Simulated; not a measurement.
Consider YN in the rock salt structure (space group Fm-3m, No. 225).

```yaml
crystal:
  lattice:
    - [0.00000, 2.44784, 2.44784]
    - [2.44784, 0.00000, 2.44784]
    - [2.44784, 2.44784, 0.00000]
  atoms:
    - { symbol: Y, position: [0.00000, 0.00000, 0.00000] }
    - { symbol: N, position: [0.50000, 0.50000, 0.50000] }
```

Cartesian axes are those of the cell as printed.

Computed with r2SCAN (PAW; 500 eV plane waves; no spin-orbit coupling).

Modification: the cell is compressed by 0.50 % along z with no lateral relaxation; the atoms relax in the strained cell.

Predict the stress tensor and what it implies for the stiffness.

Stress of the strained cell less that of the base (GPa, compression positive):
```
   0.44    0.00    0.00
   0.00    0.44    0.00
   0.00    0.00    1.73
```

Then −Δσ_ii/ε with ε = -0.0050 gives relaxed-ion elastic constants: C33 ≈ 346 GPa, C13 ≈ 87 GPa and C23 ≈ 87 GPa.

No phonon test of stability was made.
